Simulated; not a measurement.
Step 3 of the relaxation of H interstitial started at a bond centre in rock-salt LiF, charge −1: positions (Å) and forces (eV/Å). Level of theory: PBE, PAW (plane waves to 420 eV). 2×2×2 shifted k-points, no spin polarisation. The relaxation began from the geometry relaxed at the charge before, with small random moves. Other starts of this defect can end lower.

```
65
Lattice="8.1365 0.0000 0.0000 0.0000 8.1365 0.0000 0.0000 0.0000 8.1365" Properties=species:S:1:pos:R:3:forces:R:3 pbc="T T T"
Li    -0.0277     0.0326     0.0211    0.1995   -0.1748   -0.1472
Li    -0.0031     1.9935     2.0125    0.2276    0.1236    0.1628
Li     2.0550    -0.0573     2.0732    0.4663   -0.0305    0.0611
Li     2.0468     2.0584    -0.0456    0.5976    0.0390   -0.0328
F      0.2834    -0.2817     2.3014   -0.3441    0.2838   -0.2440
F      0.2970     2.2850    -0.2670   -0.4114   -0.3287    0.3350
F      2.1237    -0.0659    -0.0473   -0.4642    0.2997    0.3056
F      2.1363     2.0602     2.0822   -0.5007   -0.2658   -0.3128
Li     0.0538    -0.0551     4.0801    0.1150   -0.0669    0.3831
Li     0.0550     2.0663     6.1157    0.0799    0.0704   -0.5667
Li     2.0598    -0.0053     6.0962    0.1668   -0.1398   -0.0725
Li     2.0676     2.0202     4.0847    0.1161    0.1217    0.0634
F      0.0674    -0.0613     6.0494   -0.3375    0.3232    0.3879
F      0.0891     2.0681     4.1155   -0.4387   -0.3013   -0.3616
F      2.1492    -0.0421     4.1584   -0.4267    0.1798   -0.3230
F      2.1388     2.0640     6.0309   -0.3730   -0.2610    0.2694
Li     0.0598     4.0379    -0.0335    0.0883    0.5568   -0.0916
Li     0.0531     6.0895     2.0613    0.0911   -0.4341    0.0819
Li     2.0667     4.0724     2.0381    0.1311    0.0369    0.1383
Li     2.0635     6.0785     0.0036    0.1259   -0.0653   -0.1570
F      0.0925     4.1165     2.0897   -0.4220   -0.4010   -0.3367
F      0.0710     6.0298    -0.0580   -0.3396    0.3666    0.3686
F      2.1410     4.1331    -0.0451   -0.3812   -0.2544    0.2861
F      2.1422     6.0177     2.0899   -0.3721    0.2623   -0.2956
Li     0.0218     4.0733     4.0757    0.1701    0.0598    0.1321
Li     0.0236     6.0800     6.1016    0.1507   -0.1096   -0.0912
Li     2.0617     4.0582     6.0966    0.1569    0.1316   -0.1302
Li     2.0585     6.0841     4.0786    0.1663   -0.1197    0.1453
F      0.0679     4.1309     6.0236   -0.2965   -0.2873    0.2873
F      0.0743     6.0101     4.1666   -0.3078    0.2996   -0.3501
F      2.0982     4.0800     4.1083   -0.2963   -0.1791   -0.2489
F      2.0990     6.0560     6.0670   -0.3146    0.2268    0.2477
Li     4.1062    -0.0451    -0.0297   -0.5925   -0.0546   -0.0861
Li     4.1025     2.0536     2.0723   -0.6523    0.0422    0.0483
Li     6.1613     0.0089     2.0087   -0.1993   -0.1837    0.1635
Li     6.1460     2.0141     0.0185   -0.2085    0.1333   -0.1714
F      4.0311    -0.0716     2.0884    0.4469    0.3314   -0.3392
F      4.0196     2.0739    -0.0627    0.4881   -0.3203    0.3794
F      5.8535    -0.2815    -0.2702    0.4307    0.3085    0.3522
F      5.8403     2.2948     2.3052    0.4105   -0.3121   -0.3271
Li     4.0760    -0.0171     4.0785   -0.1058   -0.1297    0.1197
Li     4.0770     2.0212     6.0864   -0.1029    0.1215   -0.0697
Li     6.0816    -0.0578     6.1058   -0.1273   -0.0501   -0.4940
Li     6.0823     2.0515     4.0428   -0.0940    0.0571    0.6569
F      4.0110    -0.0488     6.0290    0.2876    0.2215    0.2860
F      3.9971     2.0541     4.1550    0.3952   -0.2038   -0.3521
F      6.0490    -0.0863     4.1295    0.4541    0.4079   -0.4197
F      6.0540     2.0799     6.0317    0.4458   -0.3415    0.4033
Li     4.0710     4.0642     0.0001   -0.0991    0.0845   -0.1529
Li     4.0741     6.0762     2.0428   -0.0832   -0.0771    0.1311
Li     6.0818     4.0376     2.0765   -0.1078    0.6121    0.0532
Li     6.0702     6.0963    -0.0424   -0.0911   -0.5270   -0.0703
F      3.9943     4.1403     2.0783    0.3679   -0.3270   -0.2473
F      4.0055     6.0047    -0.0459    0.3135    0.3096    0.2842
F      6.0526     4.1115    -0.0672    0.4246   -0.4143    0.3991
F      6.0505     6.0147     2.0972    0.4428    0.4098   -0.3652
Li     4.0833     4.0591     4.0730   -0.1693    0.1267    0.1515
Li     4.0753     6.0842     6.0963   -0.1448   -0.1173   -0.1211
Li     6.1142     4.0732     6.0854   -0.1666    0.0595   -0.0700
Li     6.1175     6.0730     4.0897   -0.1745   -0.0642    0.0629
F      4.0428     4.0856     6.0664    0.2643   -0.2005    0.2127
F      4.0406     6.0556     4.1136    0.2544    0.1990   -0.2586
F      6.0693     4.1470     4.1580    0.3291   -0.3722   -0.3760
F      6.0604     6.0092     6.0213    0.3500    0.2931    0.3228
H     -1.0079     1.0199     1.0202   -0.0095    0.0152    0.0006
```

The cell's energy here lies 0.78 eV above the relaxed end, reached after 4 steps.
